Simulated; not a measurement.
Functionals compared on H on the 1x1 (0001) surface of hcp Ru, one in a 2x2 cell, started at the site 'bridge Ru-Ru (span 2.7 Å)', in the program (plane waves, PAW). The structure was relaxed with PBE; the other rows are single points on it, each with its references at the same level. Cutoff 420 eV (500 eV for r2SCAN).

Slab: 17 atoms, 6.3 Å thick at the start under the adsorbate (thin: gaps and levels are the slab's own); k 6x6x1, smearing 0.1 eV, dipole-corrected; 8 atoms held, the rest relaxed; symmetry of the start imposed; no spin, no spin-orbit, no U, no dispersion correction. At the end it is bonded to 3 Ru. In PBE it is, or lies within 0.03 eV of, the lowest of the starts that converged. These notes are the PBE run's. Adsorption energies are against ½ H2(g). A negative adsorption energy means that the adsorbate is more stable on the surface than in its reference.

```json
[
 {"functional": "PBE", "adsorption energy (eV)": "-0.64", "work function of the top face (eV)": "5.01", "change of the work function (eV)": "0.02", "rough cost of the single point": "–"},
 {"functional": "RPBE", "adsorption energy (eV)": "-0.48", "work function of the top face (eV)": "4.85", "change of the work function (eV)": "0.03", "rough cost of the single point": "about 100 core-seconds (a rough figure)"},
 {"functional": "r2SCAN", "adsorption energy (eV)": "-0.69", "work function of the top face (eV)": "5.03", "change of the work function (eV)": "0.03", "rough cost of the single point": "very roughly 4 core-minutes"}
]
```

The program is an electronic-structure code.
